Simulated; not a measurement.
Given:

```
CELL_PARAMETERS angstrom
      3.12859     0.00000     0.00000
      0.00000     5.01696     0.00000
      1.56430     0.00000     2.70944
ATOMIC_POSITIONS crystal
  Al 0.66667 0.50071 0.66667
  Al 0.33333 0.00071 0.33333
  N  0.66667 0.11929 0.66667
  N  0.33333 0.61929 0.33333
```

Space group of this cell: P6_3mc, wurtzite. The cell is taken as given; by r2SCAN its mean pressure is -4.4 GPa.

All values below come from r2SCAN (plane waves, PAW).

The current runs along the normal of the first two printed vectors; no spin-orbit coupling. Scaled by the factor s: the length along the current (ions clamped). Meshes 12×6×12 and 10×6 across the current in all rows.

| s | mean pressure (GPa) | band gap (eV) |
|---|---|---|
| 0.97 | 2.2 | 4.99 |
| 1.00 | -4.4 | 4.69 |
| 1.03 | -9.8 | ? |

Take the slope of the band gap against ln s from the two given rows, extrapolate to s = 1.03, and say what the run there gives.

Slope = (4.99 − 4.69) / ln 0.97 = -9.85 eV. The line gives 4.69 + (-9.85) × ln 1.03 = 4.40 eV. The run gives 4.37 eV, slightly under the line: the gap falls almost linearly with ln s over these three rows.
